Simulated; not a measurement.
# CoO (R3m, No. 160; start mp-22408; another space group than a measured phase of this formula)

Method: PBEsol (plane waves, PAW).

Run with plane-wave cutoff 500 eV, 14×14×14 k mesh, Fermi–Dirac smearing 0.05 eV, spin-polarised start, scalar-relativistic PAW data made under PBE.

Cell (relaxed at this level):

```yaml
crystal:
  lattice:
    - [1.56472, 0.90339, 4.94326]
    - [-1.56472, 0.90339, 4.94326]
    - [0.00000, -1.80678, 4.94326]
  atoms:
    - { symbol: Co, position: [0.00332, 0.00332, 0.00332] }
    - { symbol: Co, position: [0.49742, 0.49742, 0.49742] }
    - { symbol: O, position: [0.37246, 0.37246, 0.37246] }
    - { symbol: O, position: [0.87682, 0.87682, 0.87682] }
```

```json
{
 "magnetic moment (largest site, within a sphere)": "1.90 μB"
}
```

Note: the two Co moments are antiparallel and unequal (−1.63 and 1.90 μB), which leaves a net moment of 0.38 μB per cell; this magnetic order was assumed, not searched for or taken from measurement; the relaxation could not lower the start's symmetry, so the cell can be a saddle point above a distorted one.

Moments are spin moments.

The computed numbers hold no vibrational or temperature effects.

The result took very roughly 50 core-minutes.

A start named mp-… is a Materials Project structure, which can be a computed phase never made.

The program is an electronic-structure code.
